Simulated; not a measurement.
Functionals compared on OH on the 1x1 (100) surface of rock-salt TiN (cut with top plane N + Ti), one in a 2x2 cell, started at the site 'top Ti', in the program (plane waves, PAW). The structure was relaxed with PBE; the other rows are single points on it, each with its references at the same level. Cutoff 420 eV (500 eV for r2SCAN).

Host crystal: rock-salt TiN, a metal or without a clear band gap (PBE).

Model: 34-atom slab, 6.5 Å thick at the start under the adsorbate (thin: gaps and levels are the slab's own), 5x5x1 mesh, Fermi-Dirac 0.1 eV, dipole correction, 16 atoms held, the rest relaxed; start symmetry kept, larger cells not searched; spin-polarised, no spin-orbit, no U, no dispersion correction. The starting moment vanished. At the end it is bonded to Ti. In PBE it is, or lies within 0.03 eV of, the lowest of the starts that converged. These notes are the PBE run's. r2SCAN: The program's check for a lower electronic state was not made. Adsorption energies are against H2O(g) − ½ H2(g). A negative adsorption energy means that the adsorbate is more stable on the surface than in its reference.

| functional | adsorption energy (eV) | work function of the top face (eV) | change of the work function (eV) | magnetic moment of the cell (μB) | rough cost of the single point |
|---|---|---|---|---|---|
| PBE | -0.78 | 3.41 | 0.59 | 0.00 | – |
| RPBE | -0.72 | 3.27 | 0.64 | 0.00 | very roughly 10 core-minutes |
| r2SCAN | -1.08 | 3.37 | 0.65 | 0.00 | very roughly 24 core-minutes |

The program is a first-principles code.
